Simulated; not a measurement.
Consider the following.

Host crystal: corundum, with a band gap (PBE, scalar-relativistic without spin-orbit coupling).

End structure of SiH3 on the 1x1 (0001) surface of corundum (cut with top plane Al), one in a 1x1 cell, started at the site 'hollow Al-O-O-O over O at depth 2.3 Å #2':

```yaml
crystal:
  lattice:
    - [4.80875, 0.00000, 0.00000]
    - [-2.40438, 4.16450, 0.00000]
    - [0.00000, 0.00000, 27.50000]
  atoms:
    - { symbol: Al, position: [0.66667, 0.33333, 0.37743] }
    - { symbol: O, position: [0.65631, 0.68187, 0.38078] }
    - { symbol: O, position: [0.31813, 0.97443, 0.38078] }
    - { symbol: O, position: [0.02557, 0.34369, 0.38078] }
    - { symbol: Al, position: [0.00000, 0.00000, 0.41229] }
    - { symbol: Al, position: [0.33333, 0.66667, 0.42276] }
    - { symbol: O, position: [0.31288, 0.31024, 0.45957] }
    - { symbol: O, position: [0.99736, 0.68712, 0.45957] }
    - { symbol: O, position: [0.68976, 0.00264, 0.45957] }
    - { symbol: Al, position: [0.66652, 0.33351, 0.49211] }
    - { symbol: Al, position: [0.00001, 0.99977, 0.50801] }
    - { symbol: O, position: [0.97841, 0.33312, 0.54017] }
    - { symbol: O, position: [0.66657, 0.64277, 0.54020] }
    - { symbol: O, position: [0.35649, 0.02353, 0.54023] }
    - { symbol: Al, position: [0.33399, 0.66837, 0.57635] }
    - { symbol: Al, position: [0.67003, 0.33180, 0.58683] }
    - { symbol: O, position: [0.64261, 0.98749, 0.61886] }
    - { symbol: O, position: [0.34815, 0.35497, 0.61912] }
    - { symbol: O, position: [0.01007, 0.65036, 0.61899] }
    - { symbol: Al, position: [0.99799, 0.99556, 0.63002] }
    - { symbol: Si, position: [0.25122, 0.26843, 0.71759] }
    - { symbol: H, position: [0.57578, 0.30199, 0.72009] }
    - { symbol: H, position: [0.26266, 0.58297, 0.71916] }
    - { symbol: H, position: [0.04213, 0.05353, 0.75771] }
```

Model: 24-atom slab, 6.7 Å thick at the start under the adsorbate (thin: gaps and levels are the slab's own), 6x6x1 mesh, Fermi-Dirac 0.01 eV, dipole correction, single point; no symmetry held, on the structure that PBE left; spin-polarised, ending with about 1.0 μB a cell; orders that need a larger cell were not tried, no spin-orbit, no U, no dispersion correction. The program's check for a lower electronic state was not made. At the end it is bonded to Al. In PBE it is, or lies within 0.03 eV of, the lowest of the starts that converged; the order may differ at this level.

A negative adsorption energy means that the adsorbate is more stable on the surface than in its reference.

Problem. Give the change of the step from the bottom to the top vacuum level, against the clean slab at the level r2SCAN, at the PBE geometry and the start's symmetry.

Solution. -0.90 eV

Problem. Predict the gap of the slab on its k-mesh from r2SCAN, at the PBE geometry and the start's symmetry.

Solution. 1.82 eV

Problem. Give the highest filled level below the top vacuum level at the level r2SCAN, at the PBE geometry and the start's symmetry.

Solution. 5.75 eV

Problem. What adsorption energy against SiH4(g) − ½ H2(g) at the same level does r2SCAN, at the PBE geometry and the start's symmetry give?

Solution. 1.17 eV
